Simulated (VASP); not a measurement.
## SiC: transverse stress against strain

SiC (zinc blende, F-43m, 10.499 Å³/atom and stress up to 0.14 GPa in the relaxed cell, cube axes along x, y and z) under an equal strain ε along x and y, with z held. PBE in VASP (plane waves, PAW), 600 eV, 12×12×12 Γ-centred mesh, Gaussian smearing 0.05 eV; ions are relaxed, or left where forces stay under 0.02 eV/Å, within the symmetry of each cell. Stress is positive for a compressed cell.

Here s stands for strain and y for stress zz.

| strain (%) | stress zz (GPa) |
|---|---|
| -1.50 | 3.96 |
| -1.00 | 2.53 |
| -0.50 | 1.16 |
| 0.00 | -0.14 |
| 0.50 | -1.37 |
| 1.00 | -2.54 |
| 1.50 | -3.65 |
| 3.00 | ? |

Fit y of the 7 rows that show it with a straight line. Means: s 0, y -0.007. About the means, the sum of products is -17.750 and the sum of squares of s is 7.0000; the slope is their ratio. Least squares gives y = -0.007 - 2.5357·s. Residuals (row less fit): 0.163, 0.001, -0.101, -0.133, -0.095, 0.003, 0.161; standard error 0.134 (degrees of freedom: 5). The slope gives the elastic constant 2C12 = 254 ± 5 GPa (± standard error of the fit, which holds the terms cut off).

What does the fit predict for y at s = 3.00, and how far is the calculated value from it?

y = -0.007 - 2.5357 × 3.0 = -7.614 GPa. The calculation gives -6.64 GPa, 0.974 GPa above the prediction (9.2 % of the range of y in the table). The row lies outside the fitted rows, so this is an extrapolation. From the scatter of the fitted rows alone, a prediction at this place has a standard error of 0.208 GPa, so the miss is 4.7 times that.

A polynomial of degree 2 through the 12 other runs of the series gives -6.58 there, so most of the miss is curvature that the fit leaves out. Rows are the converged runs of the series near zero and its far end, less any whose ions stayed unrelaxed beside relaxed ones; series whose fitted rows scatter by over a few per cent of the range, as at a crossing or softening among them, aren't shown in this form. Most that stay on the fit to the last digits aren't either.
